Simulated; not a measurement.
Antifluorite Na2O, treated with HSE06 (PAW).

Run with plane-wave cutoff 460 eV, 8×8×8 k mesh, Fermi–Dirac smearing 0.01 eV, scalar-relativistic PAW data made under PBE.

The cell has the measured lattice parameters. Conventional cell: a = 5.5500 Å, b = 5.5500 Å, c = 5.5500 Å, α = 90.00°, β = 90.00°, γ = 90.00°.

```yaml
crystal:
  lattice:
    - [0.00000, 2.77500, 2.77500]
    - [2.77500, 0.00000, 2.77500]
    - [2.77500, 2.77500, 0.00000]
  atoms:
    - { symbol: Na, position: [0.25000, 0.25000, 0.25000] }
    - { symbol: Na, position: [0.75000, 0.75000, 0.75000] }
    - { symbol: O, position: [0.00000, 0.00000, 0.00000] }
```

**Question.** List the 11 lowest band energies at Γ above −25 eV (eV, relative to the valence band maximum), grouping those that round alike.

**Answer.** At Γ: -23.91 (×3), -23.71 (×3), -16.08, 0.00 (×3), 3.37.

Note: the run warned that its exchange threshold was loose for the stress; cell and atoms aren't relaxed at this level (pressure -1.1 GPa).
